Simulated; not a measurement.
Consider this model of amorphous Si$_{24}$O$_{48}$Mo.

```yaml
crystal:
  lattice:
    - [10.33714, 0.00000, 0.00000]
    - [0.00000, 10.33714, 0.00000]
    - [0.00000, 0.00000, 10.33714]
  atoms:
    - { symbol: Si, position: [0.09918, 0.63160, 0.34968] }
    - { symbol: Si, position: [0.83710, 0.32511, 0.19206] }
    - { symbol: Si, position: [0.17855, 0.70981, 0.82647] }
    - { symbol: Si, position: [0.65896, 0.44969, 0.99868] }
    - { symbol: Si, position: [0.43354, 0.48330, 0.47065] }
    - { symbol: Si, position: [0.12456, 0.58928, 0.07895] }
    - { symbol: Si, position: [0.90577, 0.98731, 0.53302] }
    - { symbol: Si, position: [0.37177, 0.24166, 0.30095] }
    - { symbol: Si, position: [0.57984, 0.52935, 0.73996] }
    - { symbol: Si, position: [0.60595, 0.73388, 0.09159] }
    - { symbol: Si, position: [0.29223, 0.45824, 0.72592] }
    - { symbol: Si, position: [0.50488, 0.75896, 0.37068] }
    - { symbol: Si, position: [0.12918, 0.29544, 0.11941] }
    - { symbol: Si, position: [0.01511, 0.82348, 0.42987] }
    - { symbol: Si, position: [0.91257, 0.44444, 0.45933] }
    - { symbol: Si, position: [0.89183, 0.76831, 0.07571] }
    - { symbol: Si, position: [0.42094, 0.03230, 0.50376] }
    - { symbol: Si, position: [0.30112, 0.96860, 0.76886] }
    - { symbol: Si, position: [0.69053, 0.62561, 0.54594] }
    - { symbol: Si, position: [0.91279, 0.22709, 0.68049] }
    - { symbol: Si, position: [0.56419, 0.97087, 0.90500] }
    - { symbol: Si, position: [0.67079, 0.08037, 0.64955] }
    - { symbol: Si, position: [0.14904, 0.21225, 0.84646] }
    - { symbol: Si, position: [0.59538, 0.19401, 0.10855] }
    - { symbol: O, position: [0.23482, 0.28089, 0.23560] }
    - { symbol: O, position: [0.46503, 0.90102, 0.42435] }
    - { symbol: O, position: [0.41780, 0.01461, 0.86404] }
    - { symbol: O, position: [0.50811, 0.76066, 0.21416] }
    - { symbol: O, position: [0.18880, 0.57349, 0.74304] }
    - { symbol: O, position: [0.15601, 0.74752, 0.44695] }
    - { symbol: O, position: [0.17820, 0.06472, 0.79682] }
    - { symbol: O, position: [0.64680, 0.98082, 0.76946] }
    - { symbol: O, position: [0.96346, 0.71764, 0.32201] }
    - { symbol: O, position: [0.34414, 0.13512, 0.41296] }
    - { symbol: O, position: [0.41790, 0.63164, 0.41862] }
    - { symbol: O, position: [0.98372, 0.27188, 0.17563] }
    - { symbol: O, position: [0.16306, 0.19734, 0.00226] }
    - { symbol: O, position: [0.75086, 0.75129, 0.15065] }
    - { symbol: O, position: [0.25324, 0.31923, 0.78742] }
    - { symbol: O, position: [0.04066, 0.77557, 0.80368] }
    - { symbol: O, position: [0.88428, 0.05264, 0.92624] }
    - { symbol: O, position: [0.98972, 0.97749, 0.39443] }
    - { symbol: O, position: [0.18790, 0.61111, 0.22397] }
    - { symbol: O, position: [0.47141, 0.17195, 0.20211] }
    - { symbol: O, position: [0.75523, 0.20681, 0.69945] }
    - { symbol: O, position: [0.97166, 0.62630, 0.07866] }
    - { symbol: O, position: [0.53642, 0.11641, 0.57494] }
    - { symbol: O, position: [0.72797, 0.21087, 0.19412] }
    - { symbol: O, position: [0.13812, 0.43607, 0.05027] }
    - { symbol: O, position: [0.75179, 0.01284, 0.53033] }
    - { symbol: O, position: [0.56487, 0.32684, 0.02718] }
    - { symbol: O, position: [0.93099, 0.83245, 0.56582] }
    - { symbol: O, position: [0.83062, 0.39811, 0.33327] }
    - { symbol: O, position: [0.43278, 0.51076, 0.78517] }
    - { symbol: O, position: [0.57713, 0.49099, 0.56365] }
    - { symbol: O, position: [0.44286, 0.37483, 0.35848] }
    - { symbol: O, position: [0.56829, 0.82630, 0.96895] }
    - { symbol: O, position: [0.97317, 0.09082, 0.62748] }
    - { symbol: O, position: [0.61291, 0.07178, 0.01427] }
    - { symbol: O, position: [0.21149, 0.66835, 0.97643] }
    - { symbol: O, position: [0.93213, 0.33403, 0.56672] }
    - { symbol: O, position: [0.82933, 0.56136, 0.52824] }
    - { symbol: O, position: [0.32410, 0.98505, 0.61477] }
    - { symbol: O, position: [0.67705, 0.45716, 0.83866] }
    - { symbol: O, position: [0.65003, 0.66595, 0.69494] }
    - { symbol: O, position: [0.32214, 0.43953, 0.57072] }
    - { symbol: O, position: [0.79528, 0.42353, 0.07381] }
    - { symbol: O, position: [0.64871, 0.72260, 0.43302] }
    - { symbol: O, position: [0.00527, 0.26531, 0.80186] }
    - { symbol: O, position: [0.29061, 0.81269, 0.78598] }
    - { symbol: O, position: [0.05678, 0.49612, 0.41810] }
    - { symbol: O, position: [0.58914, 0.58351, 0.04313] }
    - { symbol: Mo, position: [0.95777, 0.90594, 0.91316] }
```

Methods: PBE, scalar-relativistic without spin-orbit coupling; r2SCAN, scalar-relativistic without spin-orbit coupling; HSE06, scalar-relativistic without spin-orbit coupling. Neutral PBE cell, which sets geometry, pressure and energy: sampling: a 2×2×2 Γ-centred mesh; Fermi-Dirac width 0.02 eV; no spin polarisation. The usual formal charges leave 6 electrons over, so the level spacing at the Fermi energy parts defect or band states and needn't be the band gap. Exact exchange is cut at the faces of this 10 Å cell, which leaves hybrid gaps a finite-size error.

The cell was made by melting and quenching with the CHGNet potential and then relaxed with DFT. O atoms were pushed apart during the dynamics, to hinder bonds among them. The hot cell was widened where its pressure passed 15 GPa and brought back towards the set density. It is the lowest in DFT energy of 2 quenches. It is a model cell: composition and starting density were chosen by hand, and all elements were melted together. No dispersion term was used. Cooling ran many orders faster than in experiment, which tends to leave more defects and strain. One small periodic cell is one sample of the glass; other quenches scatter about these values. The volume was held where the preparation left it.

Problem. Give the pressure and the spacing of the highest filled and lowest empty levels.

Solution. 
| Quantity | Result |
|---|---|
| Pressure on a 2×2×2 Γ-centred mesh | 0.93 GPa |
| Largest force and stress component on that mesh (the relaxation ran on the zone centre alone) | 0.20 eV/Å and 1.2 GPa |
| Level spacing at the Fermi energy on a 2×2×2 Γ-centred mesh (PBE) | 0.19 eV |
| Level spacing at the Fermi energy at the zone centre (PBE) | 0.50 eV |
| Level spacing at the Fermi energy at the zone centre (r2SCAN, spin-polarised; small opposed moments remain, with no net moment and 0.41 μB per cell in absolute magnetisation) | 0.62 eV |
| Level spacing at the Fermi energy at the zone centre (HSE06) | 1.07 eV |

Problem. At PBE and the zone centre, how localised are the states just below and above the Fermi level (participation number: the atoms over which a state spreads)?

Solution. The highest filled state is spread over 2.4 atoms' worth, largest on Mo73, with weights by element (charge in smoothed Voronoi cells) Mo 0.64, O 0.27, Si 0.09. The lowest empty state is spread over 23.1 atoms' worth, largest on Mo73, with weights by element (charge in smoothed Voronoi cells) O 0.57, Si 0.29, Mo 0.14.

At PBE the levels at the filled edge of the gap are localised (band-tail or defect states). The PBE spacing falls from 0.50 eV at the zone centre to 0.19 eV on the 2×2×2 mesh, so it is a value of this cell and mesh.

Bonds are counted up to Si-Si 2.60 Å, Si-O 2.00 Å, Si-Mo 2.74 Å, O-O 1.58 Å, O-Mo 2.42 Å, Mo-Mo 3.04 Å. Two cations that share two anions don't count as bonded, nor two that share one unless they lie closer than Si-Si 2.38 Å, Si-Mo 2.66 Å, Mo-Mo 2.95 Å.

A PBE run started with 1 μB on atoms that lack a bond or may hold spare charge lost its moments; other starts weren't tried.
